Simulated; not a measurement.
TaS2 (P6₃/mmc, No. 194, 6 atoms in the cell; start mp-1072086; undistorted form, which takes a superstructure on cooling)

The numbers are results of PBE-D3(BJ) (PAW), not measurements.

Cell: relaxed at this level.

```yaml
interlayer_binding_energy: 24.0 meV/Å²
layer_repeat_distance: 6.489 Å
```

Note: the relaxation could not lower the start's symmetry, so the cell can be a saddle point above a distorted one.

Spin–orbit coupling is not included.

The computed numbers hold no vibrational or temperature effects.

A start named mp-… is a Materials Project structure, which need not be a measured phase.

The program is an electronic-structure code.
